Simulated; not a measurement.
**Carrier properties of GeSe (Pnma)**

Here is the system:

```yaml
crystal:
  lattice:
    - [10.51063, 0.00000, 0.00000]
    - [0.00000, 3.82329, 0.00000]
    - [0.00000, 0.00000, 4.13953]
  atoms:
    - { symbol: Ge, position: [0.11604, 0.25000, 0.09731] }
    - { symbol: Ge, position: [0.88396, 0.75000, 0.90269] }
    - { symbol: Ge, position: [0.38396, 0.75000, 0.59731] }
    - { symbol: Ge, position: [0.61604, 0.25000, 0.40269] }
    - { symbol: Se, position: [0.85705, 0.25000, 0.49183] }
    - { symbol: Se, position: [0.14295, 0.75000, 0.50817] }
    - { symbol: Se, position: [0.64295, 0.75000, 0.99183] }
    - { symbol: Se, position: [0.35705, 0.25000, 0.00817] }
```

All values below come from r2SCAN, rigid bands (plane waves, PAW, scalar-relativistic). Condition of this run: functional r2SCAN on the same cell. How the cell was made: cell and atoms relaxed with PBEsol+d3bj.

| Item | Value |
|---|---|
| band gap | 0.30 eV |
| electron conductivity mass (300 K, dilute) | 0.060 (x), 0.89 (y), 2.3 (z) mₑ |
| effective density of states N_c (300 K) | 1.4e19 cm⁻³ |
| density-of-states mass, electrons | 0.67 mₑ |
| Seebeck coefficient, n-type 1e19 cm⁻³, 300 K | -230 μV/K |
| best n-type power factor at 300 K for τ = 10 fs (best axis; densities from 1e16 to 1e21 cm⁻³ tried, whether or not they can be reached) | 25 μW/(cm·K²) at 3e19 cm⁻³ |

Rigid bands; masses and Seebeck coefficients take one relaxation time τ for all states and one kind of carrier; polarons and phonon drag are left out. Spin-orbit coupling is left out. Geometry: cell and atoms relaxed with PBEsol+D3(BJ).
